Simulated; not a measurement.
The parent structure is Bi in the A7 type structure (space group R-3m, No. 166; a = 4.472 Å, c = 11.279 Å (hexagonal axes)).

All numbers come from DFT with PBEsol-D3(BJ), PAW potentials and a 420 eV plane-wave cutoff, spin-orbit coupling left out.

One change was made to it. Results:

```tsv
quantity	base	after
density	10.66 g/cm³	11.20 g/cm³
shortest interatomic distance	3.062 Å	3.132 Å
band gap	zero	zero
```

**Question.** Which change produced these results?
A. Bi → Rh
B. Bi → Pb
C. Bi → As

**Answer.** B, Bi → Pb. For comparison, the shortest interatomic distance in the other runs: Bi → As gives 2.517 Å; Bi → Rh gives 2.478 Å.

With Bi present, leaving out spin-orbit coupling can change the band edges. No phonon test of stability was made. As relaxed here, Pb and Rh are hypothetical phases, not in the database extracts checked. All final runs are without spin polarisation. Pb (to Pm-3m) and Rh (to Pm-3m) changed shape or symmetry markedly on relaxing and may have left the parent's structure type. Rh has a high density of states at the Fermi level and may be magnetic at this level. The program warned that a D3 coordination switch lies within reach, so dispersion energies are less smooth here.
